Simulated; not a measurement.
# Step by step: formation energy of the neutral Cu_Si in Si (diamond, Fd-3m)

We look at the formation energy of the neutral Cu_Si in Si (diamond, Fd-3m). Reaction: 215 Si (diamond) + Cu (fcc) → cell A.

A: a supercell of 216 sites of Si (diamond, Fd-3m) with Cu on a Si site (4 Si at 2.32 Å); an odd number of electrons; spin state with PBE: net moment 3.0 μB a cell.

The program with PAW potentials; structures come from PBE relaxations, nuclei static, no net charge. The program runs with its PAW set soft_1. Other levels take these structures. The lattices are those relaxed with PBE, so at other levels the solids can be strained, which adds to the spread. Larger cells are relaxed from a start prepared with the learned potential CHGNet till forces fall under 0.03 eV/Å, which some starts already meet. A dispersion term (D3(BJ), or D4 for r2SCAN) was computed beside these levels and is taken off wherever the name lacks it. Space groups of crystals are read within 0.01 Å. Spin states are those reached from the starting moments, not proven ground states. Mesh and cell size may move defect energies by 0.1 eV or more. Cell A has symmetry P-43m within 0.02 Å and got no random move, so less symmetric positions, which may lie lower, weren't tried.

Total energies of the cells in eV, at zero smearing width. They compare only within one column; the weights balance every element.

```csv
cell,atoms,weight,PBE,r2SCAN+D4
A: Si:Cu_Si,216,+1,-143319.58055,-144050.43112
Si (diamond),216,−215/216,-137332.20760,-138060.47154
Cu (fcc),1,−1,-6625.18400,-6631.43540
```

PBE: (-143319.58055) − 215/216 × (-137332.20760) − (-6625.18400) = 2.014 eV.

r2SCAN+D4: (-144050.43112) − 215/216 × (-138060.47154) − (-6631.43540) = 2.307 eV.

What follows from the PBE value: With the reservoirs of the reaction as written, and without entropy terms or charged states, the share of sites that hold the defect in equilibrium is exp(−2.01 eV/k_BT) = 7.4×10^-11 at 1000 K.
